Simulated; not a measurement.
System: rock-salt KH. Method: G0W0@PBEsol (plane waves, hard PAW, contour deformation).

The cell has the measured lattice parameters. Conventional cell: a = 5.7000 Å, b = 5.7000 Å, c = 5.7000 Å, α = 90.00°, β = 90.00°, γ = 90.00°.

One run with a 6×6×6 mesh, response cutoff 100 eV and 193 empty bands, not extrapolated in mesh or basis; no spin–orbit coupling.

Highest filled and lowest empty level by k point (fractions of the reciprocal vectors of the cell (0.000 2.850 2.850) (2.850 0.000 2.850) (2.850 2.850 0.000) Å; eV from the valence maximum of each method):

```tsv
k	PBEsol filled	PBEsol empty	QP filled	QP empty
0 0 0	-1.96	7.60	-1.88	10.70
0 0.167 0.167	-1.49	6.43	-1.44	8.88
0 0.167 0.333	-0.83	4.99	?	?
0 0.167 -0.333	-0.27	4.06	-0.25	6.47
0 0.167 -0.167	-1.06	5.48	-1.02	7.92
0 -0.5 -0.5	-0.41	5.15	-0.37	7.46
0.167 0.333 -0.333	-0.10	4.44	-0.07	6.89
0.167 -0.5 -0.333	-0.21	5.13	?	?
```

Question: Estimate the withheld levels to about 0.1 eV.

Answer: 
- 0 0.167 0.333, QP filled: -0.81
- 0 0.167 0.333, QP empty: 7.44
- 0.167 -0.5 -0.333, QP filled: -0.17
- 0.167 -0.5 -0.333, QP empty: 7.53

Note: cell and atoms aren't relaxed at this level.

The program is a quantum-chemistry and plane-wave code.
